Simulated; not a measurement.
Consider GeS in the GeS type structure (space group Pnma, No. 62; a = 10.661 Å, b = 3.681 Å, c = 4.356 Å; layered, stacked along the Cartesian x axis).

Structures relaxed with PBE-D3(BJ)/PAW, scalar-relativistic without spin-orbit coupling.

Base:

Simulated powder pattern, Cu Kα1, λ = 1.54056 Å (kinematic, ideal powder, no thermal factors, no anomalous dispersion; the 8 strongest lines at most, above 2 %, up to 2θ = 90°):

| 2θ (°) | I/Imax (%) | hkl |
|---|---|---|
| 26.40 | 71 | (201) |
| 29.46 | 32 | (210) |
| 31.80 | 47 | (011) |
| 32.92 | 100 | (111) |
| 33.60 | 64 | (400) |
| 40.89 | 29 | (311) |
| 46.93 | 31 | (411) |
| 53.92 | 27 | (511) |

Now apply this change: full substitution S → Se, then cell and atoms are relaxed.

Q: Predict the new powder pattern.

A: 
Simulated powder pattern, Cu Kα1, λ = 1.54056 Å (kinematic, ideal powder, no thermal factors, no anomalous dispersion; the 8 strongest lines at most, above 2 %, up to 2θ = 90°):

```csv
2θ (°),I/Imax (%),hkl
25.83,18,(201)
30.62,12,(011)
31.71,100,(111)
32.65,43,(400)
39.49,26,(311)
46.84,18,(020)
52.14,30,(511)
58.27,16,(420)
```

The indices refer to each structure's own conventional cell; one index is shown for lines that coincide.

Stability against distortions was not tested. The D3 term's C6 switches between coordination references near this geometry, which can add small steps to energies.
